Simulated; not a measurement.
Consider the energy of the reaction as written. Reaction: 2 cell B → cell A. Negative: the products are lower in energy.

Cell A: a slab of W (bcc, Im-3m) cut along (100), 22 atoms, square cell of 4.50 Å (20.3 Å²), symmetry Pmna within 0.02 Å, 15.7 Å thick under 16 Å of vacuum, in-plane vectors held at the crystal's; planes from bottom to top: W2 × 11; all atoms within 0.5 Å of the crystal's sites, with the outer atoms of both faces shifted sideways in alternating directions, the c(2×2) zigzag reconstruction of W(100); spin state with PBE: run without spin, k-point mesh 10×10×1.
```
W
1.0
    4.50244     0.00000     0.00000
    0.00000     4.50244     0.00000
    0.00000     0.00000    31.91852
W
22
Direct
  0.05901   0.00000   0.25387
  0.50916   0.00000   0.30038
  0.00336   0.00000   0.35058
  0.50029   0.00000   0.40025
  0.00027   0.00000   0.45020
  0.49999   0.00000   0.50000
  0.99975   0.00000   0.54980
  0.49969   0.00000   0.59974
  0.99666   0.00000   0.64942
  0.49083   0.00000   0.69962
  0.94093   0.00000   0.74614
  0.44099   0.50000   0.25387
  0.99084   0.50000   0.30038
  0.49664   0.50000   0.35058
  0.99971   0.50000   0.40025
  0.49973   0.50000   0.45020
  0.00001   0.50000   0.50000
  0.50025   0.50000   0.54980
  0.00031   0.50000   0.59974
  0.50334   0.50000   0.64942
  0.00917   0.50000   0.69962
  0.55907   0.50000   0.74614
```

Cell B: a slab of W (bcc, Im-3m) cut along (100), 11 atoms, square cell of 3.18 Å (10.1 Å²), symmetry P4/mmm within 0.02 Å, 15.6 Å thick under 16 Å of vacuum, in-plane vectors held at the crystal's; planes from bottom to top: W × 11; all atoms within 0.5 Å of the crystal's sites, in a cell too small to show a reconstruction; spin state with PBE: run without spin, k-point mesh 15×15×1.
```
CELL_PARAMETERS angstrom
      3.18370     0.00000     0.00000
      0.00000     3.18370     0.00000
      0.00000     0.00000    31.91852
ATOMIC_POSITIONS crystal
  W  0.00000 0.00000 0.25571
  W  0.50000 0.50000 0.29970
  W  0.00000 0.00000 0.35096
  W  0.50000 0.50000 0.40016
  W  0.00000 0.00000 0.45025
  W  0.50000 0.50000 0.50000
  W  0.00000 0.00000 0.54975
  W  0.50000 0.50000 0.59984
  W  0.00000 0.00000 0.64904
  W  0.50000 0.50000 0.70030
  W  0.00000 0.00000 0.74429
```

Plane-wave PAW calculations with the program, its default PAW set, cutoff 420 eV, 500 eV for r2SCAN. The structures are at rest with PBE, within the held lattices; other levels are single points on them. Neutral cells; Fermi-Dirac smearing of at most 0.10 eV in the solids, energies taken to zero width. The lattices are those relaxed with PBE, so at other levels the solids can be strained, which adds to the spread. Larger cells are relaxed from a start prepared with the learned potential CHGNet till forces fall under 0.03 eV/Å, which some starts already meet. A dispersion term (D3(BJ), or D4 for r2SCAN) was computed beside these levels and is taken off wherever the name lacks it. The PAW files were made for PBE and serve at the other functionals too. Space groups of crystals are read within 0.01 Å. Static lattices, no vibrational contributions. Cells are local rest points, mostly with their start's symmetry. The runs are scalar-relativistic, without spin-orbit coupling. No correction for cell size. The cells' k-point meshes differ in density, so the last digit is unsettled.

### Question
What value does PBE give?

### Answer
-0.32 eV, for 2 cell B → cell A.

### Question
List the value at the remaining levels and say how far they part.

### Answer
```json
[
 {"Functional": "r2SCAN", "value (eV)": "-0.49", "less PBE": "-0.17"}
]
```

The levels shown span 0.17 eV, from r2SCAN (-0.49) to PBE (-0.32).
